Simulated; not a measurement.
Worked sum: energy of the reaction between neutral defects in InAs (zinc blende, F-43m)

We look at the energy of the reaction between neutral defects in InAs (zinc blende, F-43m). Reaction: 2 cell B + As (R-3m) → cell A + 32 InAs (zinc blende). Negative: the products are lower in energy.

A: a supercell of 64 sites of InAs (zinc blende, F-43m) with C on an As site (1 C at 1.28 Å); C off the lattice sites (1 C at 1.28 Å); the closest two of these centres are 1.3 Å apart; an odd number of electrons; spin state with PBE: no moments.

B: a supercell of 64 sites of InAs (zinc blende, F-43m) with C on an As site (4 In at 2.24 Å); an odd number of electrons; spin state with PBE: no moments.

The program with PAW potentials; structures come from PBE+D3(BJ) relaxations, nuclei static, no net charge. The program runs with its default PAW set. Other levels take these structures. The lattices are those relaxed with PBE+D3(BJ), so at other levels the solids can be strained. Larger cells are relaxed from a start prepared with the learned potential CHGNet till forces fall under 0.03 eV/Å, which some starts already meet. A dispersion term (D3(BJ), or D4 for r2SCAN) was computed beside these levels and is taken off wherever the name lacks it. The PAW files were made for PBE and serve at the other functionals too. Space groups of crystals are read within 0.01 Å. The runs are scalar-relativistic, without spin-orbit coupling. Cell A has symmetry P-42m within 0.02 Å and got no random move, so less symmetric positions, which may lie lower, weren't tried. Cell B has symmetry P-43m within 0.02 Å and got no random move, so less symmetric positions, which may lie lower, weren't tried.

Total energies of the cells in eV, at zero smearing width. They compare only within one column; the weights balance every element.

```
cell                atoms  weight         r2SCAN
------------------  -----  ------  -------------
A: InAs:C_As + C_i     65      +1  -330903.80750
B: InAs:C_As           64      −2  -330653.08965
InAs (zinc blende)     64      +1  -335269.59535
As (R-3m)               2    −1/2    -9729.09520
```

r2SCAN: (-330903.80750) − 2 × (-330653.08965) + (-335269.59535) − 1/2 × (-9729.09520) = -2.676 eV.

What follows from the r2SCAN value: Per mole of the reaction as written, -2.676 eV × 96.485 = -258.2 kJ.
